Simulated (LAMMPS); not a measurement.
Mo (bcc) at 4050 K and zero pressure, started from the melt, with several potentials, in cells of their own sizes.

The levels:
- MEAM MoCoNiVFeAlCr_2nn.meam: classical MD, pair style meam, file MoCoNiVFeAlCr_2nn.meam (LAMMPS); Wang, J., Kwon, H., Kim, H.S. et al. A neural network model for high entropy alloy design. npj Comput Mater 9, 60 (2023).
- MEAM library.meam-Mo: classical MD, pair style meam, file library.meam (library.meam-Mo) (LAMMPS); Baskes, Phys Rev B, 46, 2727-2742 (1992)
- SNAP Mo_Chen_PRM2017.snap: MD with a machine-learned potential, pair style snap, file Mo_Chen_PRM2017.snap (LAMMPS)
- SNAP Mo_Zuo_JPCA2020.quadratic.snap: MD with a machine-learned potential, pair style snap, file Mo_Zuo_JPCA2020.quadratic.snap (LAMMPS); Y. Zuo, C. Chen, X, Li, Z. Deng, Y. Chen, J. Behler, G. Csányi, A. V. Shapeev, A. P. Thompson, M. A. Wood, S. P. Ong, "Performance and Cost Assessment of Machine Learning Interatomic Potentials" J. Phys. Chem. A 124, 4, 731-745 (2020)
- SNAP Mo_Zuo_JPCA2020.snap: MD with a machine-learned potential, pair style snap, file Mo_Zuo_JPCA2020.snap (LAMMPS); Y. Zuo, C. Chen, X, Li, Z. Deng, Y. Chen, J. Behler, G. Csányi, A. V. Shapeev, A. P. Thompson, M. A. Wood, S. P. Ong, "Performance and Cost Assessment of Machine Learning Interatomic Potentials" J. Phys. Chem. A 124, 4, 731-745 (2020)

```tsv
potential	state	volume	first peak of g(r)	coordination number	self-diffusion coefficient of Mo (not corrected for cell size)	mean phonon frequency	rough cost (ms per atom and simulated ps)
MEAM MoCoNiVFeAlCr_2nn.meam	liquid	18.296 ± 0.004 Å³/atom	2.72 Å, height 2.4	12.6 (counted to 3.82 Å)	(6.8 ± 0.2) × 10^-5 cm²/s	5.4 THz	3 to 10
MEAM library.meam-Mo	liquid	20.84 ± 0.02 Å³/atom	2.58 Å, height 2.2	7.33 (counted to 3.38 Å)	(7.4 ± 0.2) × 10^-5 cm²/s	5.1 THz	3 to 10
SNAP Mo_Chen_PRM2017.snap	liquid	19.14 ± 0.01 Å³/atom	2.58 Å, height 2.1	12.2 (counted to 3.86 Å)	(1.56 ± 0.10) × 10^-4 cm²/s	3.8 THz	30 to 100
SNAP Mo_Zuo_JPCA2020.quadratic.snap	slow or partial motion within 18 ps, no clear phase	25.58 ± 0.04 Å³/atom	2.54 Å, height 2.5	4.27 (counted to 3.30 Å)	-	6.7 THz	100 to 300
SNAP Mo_Zuo_JPCA2020.snap	liquid	17.83 ± 0.02 Å³/atom	2.65 Å, height 2.2	13.0 (counted to 3.86 Å)	(9.4 ± 0.4) × 10^-5 cm²/s	4.2 THz	30 to 100
```

Costs are rough: whole-run CPU time with set-up and analysis, from shared machines, in bands a factor of about three wide.

Caution (rows MEAM MoCoNiVFeAlCr_2nn.meam; MEAM library.meam-Mo; SNAP Mo_Chen_PRM2017.snap; SNAP Mo_Zuo_JPCA2020.snap): a run this short can hold a crystal over, or a liquid under, the potential's own melting point, which these runs don't give.

Caution: the potential MEAM library.meam-Mo is a first-neighbour MEAM set with a 4 Å cutoff, used here without a parameter file and away from the static properties it was fitted to.

Caution (row SNAP Mo_Zuo_JPCA2020.quadratic.snap): enthalpy drifts during the constant-pressure average: a transition or slow ageing; fluctuation values are void.

States go by the mean squared displacement: a species diffuses where it passes 1.5 Å², still rises and gives D over 1e-6 cm²/s; a crystal has left its structure where atoms lie 0.35 Å off their sites on average or a cubic box changes its shape by 3 %, or the axial ratios of another lie 8 % off the starting cell's, which the potential's own relaxation can also do.

Errors of D are the spread over four groups of atoms in one short run; a floor of about 5 %, a picked value, is safer.

The ± values are statistical; the model's systematic error is not in them.
